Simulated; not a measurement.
A working input for BaMg6V (P1, 8 atoms in the cell) (DFT, PBEsol, plane waves, PAW files made with PBE):

Input:
```yaml
crystal:
  lattice:
    - [5.28318000, 0.00000000, 0.00000000]
    - [0.00000000, 3.38625500, 5.84398000]
    - [0.00000000, -3.38625500, 5.84398000]
  atoms:
    - { symbol: Ba, position: [0.49929300, 0.33804000, 0.33286800] }
    - { symbol: Mg, position: [0.49968600, 0.32788900, 0.83143700] }
    - { symbol: Mg, position: [0.49388500, 0.83341500, 0.33215000] }
    - { symbol: Mg, position: [0.00635600, 0.14184700, 0.69587500] }
    - { symbol: Mg, position: [0.00866000, 0.69420900, 0.14003100] }
    - { symbol: Mg, position: [-0.00431000, 0.67484800, 0.67099900] }
    - { symbol: Mg, position: [-0.00467200, 0.15714700, 0.15534800] }
    - { symbol: V, position: [0.50110200, 0.83258500, 0.84127200], spin: 2.0 }
basis:
  ecutwfc: 420.0
kpoints:
  mp_grid:
    grid: [3, 3, 3]
hamiltonian:
  xc: pbesol
  pseudopotentials:
    paw: { folder: ./paw }
    kind: paw
magnetization:
  spin_polarized: true
scf:
  occupations:
    method: fermi_dirac
    width: 0.136
output:
  forces: true
  eigenvalues: true
  stress: true
```

The run converged in 13 iterations: free energy E − TS (on the zero of these files) -20217.8730 eV; Fermi level (on the code's own zero) 6.34 eV; pressure -1.14 GPa; largest force (vector length) 0.171 eV/Å; size of the cell's spin moment 3.61 μB. Each of these slips is then made, one at a time:

(1)
```diff
+  max_iter: 2
```

(2)
```diff
-    - { symbol: Ba, position: [0.49929300, 0.33804000, 0.33286800] }
+    - { element: Ba, position: [0.49929300, 0.33804000, 0.33286800] }
```

(3)
```diff
-    width: 0.136
+    width: 1.0
```

Task: How does each altered input end?

Result: 
(1) An iteration limit that is too low. The run ended unconverged after 2 iterations.
```
did not converge after 2 iterations: dr2 = 5.55e0 (threshold 1.00e-7), under the density mixer `msr1`, which `scf.mixing.algorithm: auto` chose by the deck's other keys (type `scf.mixing.algorithm: msr1` to keep it); raise `scf.max_iter`, which need not help a stalled SCF, or adjust the mixing (`scf.mixing`) or, under a smearing, its width (`scf.oc [...]
```

(2) A keyword that the program does not know. The program stopped before any SCF iteration.
```
Error: YAML parse error: error: line 7 column 9: unknown field `element`, expected one of symbol, position, position_ang, spin, spin_axis, wyckoff
 --> <input>:7:9
  |
5 |     - [0.00000000, -3.38625500, 5.84398000]
6 |   atoms:
7 |     - { element: Ba, position: [0.49929300, 0.33804000, 0.33286800] }
  |         ^ unknown field `element`, expected [...]
```

(3) A smearing width that is far too large. The run converged in 13 iterations without an error; against the sound input the free energy falls by 1.22 eV/atom, the pressure goes from -1.14 to 1.83 GPa, the largest force goes from 0.171 to 0.201 eV/Å and the size of the net moment goes from 0.45 to 0.00 μB/atom.

The starting cell comes from a database of computed structures (which also holds hypothetical and non-ambient phases and stackings), without a prior relaxation at this level. Its atoms were displaced at random from the sites of space group no. 38. With one magnetic atom in the cell only a parallel order is possible. The program's pressure includes its estimate of the finite-basis (Pulay) stress. Without a gap this mesh is coarse (it stands for a supercell whose shortest vector is 16 Å).

Left out of this page: 4 runs of the series outside the window shown, repeating another row's setting, or not comparable.
